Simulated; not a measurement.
The starting structures come from a database of crystals and need not be the phases stable at ambient conditions.

By PBEsol, the system below comes out a metal.

The ballistic (Sharvin) conductance counts the channels at the Fermi level: G/A = (e²/h) × channels of both spins per area.

Consider the following.

```xyz
2
Lattice="2.6629 0.0000 0.0000 0.0000 2.6629 0.0000 0.0000 0.0000 3.6644" Properties=species:S:1:pos:R:3 pbc="T T T"
Mn     1.3315     1.3315     1.8322
Ir     0.0000     0.0000     0.0000
```

Space group of this cell: P4/mmm. The cell is taken as given; by PBEsol its mean pressure is -12.2 GPa.

Signs of the converged moments (0: under 0.4 μB), in the order of the atoms: + 0.

The current flows along the normal of the first two printed cell vectors, the (001) plane of the conventional cell. No spin-orbit coupling; the value is a mean over 0.1 eV about the Fermi level. The run is spin-polarised; the ferromagnetic order is imposed and was not compared with others.

Problem. Estimate the ballistic conductance per area that PBEsol returns for this system.

Solution. 1.3 × 10¹⁵ S/m² for both spins, 0.88 from spin up and 0.45 from spin down (polarisation 32 %).
